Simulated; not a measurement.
# Element substitutions in NaCl

The reference is NaCl in the rock salt structure (space group Fm-3m, No. 225).

```yaml
crystal:
  lattice:
    - [0.00000, 2.84789, 2.84789]
    - [2.84789, 0.00000, 2.84789]
    - [2.84789, 2.84789, 0.00000]
  atoms:
    - { symbol: Na, position: [0.00000, 0.00000, 0.00000] }
    - { symbol: Cl, position: [0.50000, 0.50000, 0.50000] }
```

Each row replaces one element on all its sites; cell and atoms are relaxed.

Levels (PAW): PBE (420 eV, no spin-orbit coupling); PBEsol (420 eV, scalar-relativistic without spin-orbit coupling).

The base cell above is that of PBE; each level relaxes its own structures.

```tsv
case	lattice parameter a, PBE	lattice parameter a, PBEsol
Na → Li	9.732 bohr	9.569 bohr
Cl → I	12.339 bohr	12.099 bohr
Na → Al	11.511 bohr	11.198 bohr
```

PBE lies above PBEsol in every row, by 0.163 bohr to 0.312 bohr. They put the cases in the same order.

No phonon test of stability was made. As relaxed here, AlCl is a hypothetical phase, not in the database extracts checked. The final runs are not spin-polarised.
